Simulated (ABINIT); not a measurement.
## A self-consistent single point of K (Im-3m, 1 atom in the cell) with ABINIT

Computed with PBEsol, norm-conserving pseudopotentials (PseudoDojo nc-sr-04 PBEsol standard) (plane waves; ABINIT).

Input as run:

```
# K, PseudoDojo nc-sr-04 PBEsol standard
pp_dirpath "./"
pseudos "K.upf"
acell 4.6723109765 4.6723109765 4.6723109765 Angstrom
rprim
        -0.5773502692    0.5773502692    0.5773502692
         0.5773502692   -0.5773502692    0.5773502692
         0.5773502692    0.5773502692   -0.5773502692
natom 1
ntypat 1
znucl 19
typat 1
xred    0.0000000000    0.0000000000    0.0000000000
ecut 37 Ha
ixc -116133
occopt 6
tsmear 0.00999582
nband 10
kptopt 1
ngkpt 6 6 6
nshiftk 1
shiftk 0 0 0
nstep 60
tolvrs 1.0e-10
prtwf 0
prtden 0
enunit 1
```

Log, with long lists cut:

```
 Symmetries : space group Im -3 m (#229); Bravais cI (body-center cubic)

 -outvars: echo values of preprocessed input variables --------
            acell      8.8293881533E+00  8.8293881533E+00  8.8293881533E+00 Bohr
             ecut      3.70000000E+01 Hartree
           enunit           1
              ixc     -116133
         kptrlatt        6    0    0      0    6    0      0    0    6
          kptrlen      5.29763289E+01
            natom           1
            nband          10
            ngfft          50      50      50
             nkpt          16
            nstep          60
             nsym          48
           ntypat           1
           occopt           6
            rprim     -5.7735026920E-01  5.7735026920E-01  5.7735026920E-01
                       5.7735026920E-01 -5.7735026920E-01  5.7735026920E-01
                       5.7735026920E-01  5.7735026920E-01 -5.7735026920E-01
          spgroup         229
           tolvrs      1.00000000E-10
           tsmear      9.99582000E-03 Hartree
            typat      1
            znucl       19.00000

== DATASET  1 ==================================================================

 Real(R)+Recip(G) space primitive vectors, cartesian coordinates (Bohr,Bohr^-1):
 R(1)= -5.0976496  5.0976496  5.0976496  G(1)=  0.0000000  0.0980844  0.0980844
 R(2)=  5.0976496 -5.0976496  5.0976496  G(2)=  0.0980844  0.0000000  0.0980844
 R(3)=  5.0976496  5.0976496 -5.0976496  G(3)=  0.0980844  0.0980844  0.0000000
 Unit cell volume ucvol=  5.2987074E+02 bohr^3
 Angles (23,13,12)=  1.09471221E+02  1.09471221E+02  1.09471221E+02 degrees

 getcut: wavevector=  0.0000  0.0000  0.0000  ngfft=  50  50  50
         ecut(hartree)=     37.000   => boxcut(ratio)=   2.06894

12 -116133 2 -1 2250                          pspcod,pspxc,lmax,lloc,mmax
     nproj     2     2     2

   7.49239076E+01                                ecore*ucvol(ha*bohr**3)

_setup2: Arith. and geom. avg. npw (full set) are    5699.644    5699.634

--- !BeginCycle
solver: {iscf: 7, nstep: 60, nline: 4, wfoptalg: 0, }
tolerances: {tolvrs: 1.00E-10, }
...

     iter   Etot(hartree)      deltaE(h)  residm     vres2
 ETOT  1  -29.988874172164    -2.999E+01 4.326E-02 1.167E+00
 ETOT  2  -29.996125489382    -7.251E-03 7.114E-03 1.540E-01
 ETOT  3  -29.996141336460    -1.585E-05 1.087E-03 5.438E-03
 ETOT  4  -29.996142297743    -9.613E-07 7.825E-04 8.871E-05
 ETOT  5  -29.996142300123    -2.380E-09 1.613E-04 1.334E-05
 ETOT  6  -29.996142300409    -2.855E-10 7.625E-04 2.044E-07
 ETOT  7  -29.996142300405     3.350E-12 1.821E-04 1.349E-08
 ETOT  8  -29.996142300405    -7.105E-15 4.327E-04 9.320E-10
 ETOT  9  -29.996142300406    -7.887E-13 1.607E-04 2.568E-12

 At SCF step    9       vres2   =  2.57E-12 < tolvrs=  1.00E-10 =>converged.

 Cartesian components of stress tensor (hartree/bohr^3)
  sigma(1 1)=  9.94609108E-06  sigma(3 2)=  0.00000000E+00
  sigma(2 2)=  9.94609108E-06  sigma(3 1)=  0.00000000E+00
  sigma(3 3)=  9.94609108E-06  sigma(2 1)=  0.00000000E+00

 ----iterations are completed or convergence reached----

 reduced coordinates (array xred) for    1 atoms
       0.000000000000      0.000000000000      0.000000000000
 cartesian forces (eV/Angstrom) at end:
    1     -0.00000000000000    -0.00000000000000    -0.00000000000000
 frms,max,avg= 0.0000000E+00 0.0000000E+00   0.000E+00  0.000E+00  0.000E+00 e/A
 length scales=  8.829388153260  8.829388153260  8.829388153260 bohr
              =  4.672310976500  4.672310976500  4.672310976500 angstroms
 Fermi (or HOMO) energy (eV) =   1.08102   Average Vxc (eV)=  -5.57774
 Eigenvalues (   eV  ) for nkpt=  16  k points:
 kpt#   1, nband= 10, wtk=  0.00463, kpt=  0.0000  0.0000  0.0000 (reduced coord)
 -30.97122  -14.48585  -14.48585  -14.48585   -0.99609    5.29198    5.29198    5.29198
   6.16107    6.16107
 prteigrs : prtvol=0 or 1, do not print more k-points.

--- !EnergyTerms
comment             : Components of total free energy in Hartree
kinetic             :  1.02047630538855E+01
hartree             :  9.74761781775088E+00
xc                  : -6.28110158127176E+00
Ewald energy        : -1.44565599330255E+01
psp_core            :  1.41400349080415E-01
local_psp           : -3.36163531271702E+01
non_local_psp       :  4.26453213667138E+00
internal            : -2.99957012840793E+01
'-kT*entropy'       : -4.41016326665112E-04
total_energy        : -2.99961423004060E+01
total_energy_eV     : -8.16236542455530E+02
band_energy         : -5.46403014667429E+00
...

-Cartesian components of stress tensor (GPa)         [Pressure= -2.9262E-01 GPa]
- sigma(1 1)=  2.92624053E-01  sigma(3 2)=  0.00000000E+00
- sigma(2 2)=  2.92624053E-01  sigma(3 1)=  0.00000000E+00
- sigma(3 3)=  2.92624053E-01  sigma(2 1)=  0.00000000E+00

 Calculation completed.
```

The run converged in 9 iterations.

The starting cell comes from a database of computed structures (which also holds hypothetical and non-ambient phases and stackings), without a prior relaxation at this level.

Cost on one core of a shared machine: roughly 40 s.
